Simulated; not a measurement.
System: CsCl-type CoAl. Method: PBE (PAW).

Settings: plane-wave cutoff 520 eV, 22×22×22 k mesh, Fermi–Dirac smearing of width 0.0405 eV (set automatically), no spin polarisation, scalar-relativistic PAW data made under PBE.

Computed at the level's own relaxed cell.

```yaml
crystal:
  lattice:
    - [2.85199, 0.00000, 0.00000]
    - [0.00000, 2.85199, 0.00000]
    - [0.00000, 0.00000, 2.85199]
  atoms:
    - { symbol: Al, position: [0.50000, 0.50000, 0.50000] }
    - { symbol: Co, position: [0.00000, 0.00000, 0.00000] }
```

Problem. Give the elastic tensor (Voigt notation, GPa, ions relaxed, in the Cartesian axes of the cell as printed).

Solution. 
```
  293.5   122.0   122.0     0.0     0.0     0.0
  122.0   293.5   122.0     0.0     0.0     0.0
  122.0   122.0   293.5     0.0     0.0     0.0
    0.0     0.0     0.0   140.4     0.0     0.0
    0.0     0.0     0.0     0.0   140.4     0.0
    0.0     0.0     0.0     0.0     0.0   140.4
```

Computed values are for the static lattice.
